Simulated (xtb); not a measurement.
xtb 6.7.1, GFN2-xTB: In(Cl)2(OH)(MeCN) (CC#N.[OH][In]([Cl])[Cl]), 11 atoms. The geometry is a generated start, not checked to be a minimum at this level.

```json
{
  "method": "GFN2-xTB",
  "--acc": "1 (default)",
  "--etemp (K)": "300 (default)",
  "detailed input (--input)": "none: ANC optimiser, Lindh (1995) Hessian, microcycle=20, maxdispl=1.0, hlow=0.01 (default)",
  "basis_functions": "50",
  "valence_electrons": "40"
}
```

```xyz
11

In     1.3788     1.8733    -0.0330
Cl     2.8882     1.1103    -1.5940
Cl     1.7464     1.9374     2.2157
O     -0.0043     3.0657    -0.7364
H      0.1125     3.2233    -1.6735
C     -1.2852    -2.2700     0.3610
C     -0.5099    -1.0862     0.1947
N      0.1198    -0.1406     0.0529
H     -2.1169    -2.0651     1.0344
H     -0.6595    -3.0554     0.7843
H     -1.6699    -2.5927    -0.6063
```

The structure is relaxed from this start with --opt LEVEL for the levels crude, sloppy, loose, lax, normal, tight, vtight, extreme, once each. Up to the end of the extreme run atoms move by at most 1.2 Å along an axis.

Task: What is the loosest level that ends within 1 meV of the extreme run, and how many cycles does it take?

Result: tight: 71 cycles against 97, ending 0.60 meV above.

```csv
level,cycles,energy above the extreme run (meV),gradient norm (eV/Å)
crude,1,37,0.16
sloppy,1,37,0.16
loose,1,37,0.16
lax,2,36,0.056
normal,46,1.9,0.036
tight,71,0.60,0.012
vtight,94,under 0.01,0.0035
extreme,97,—,0.0016
```
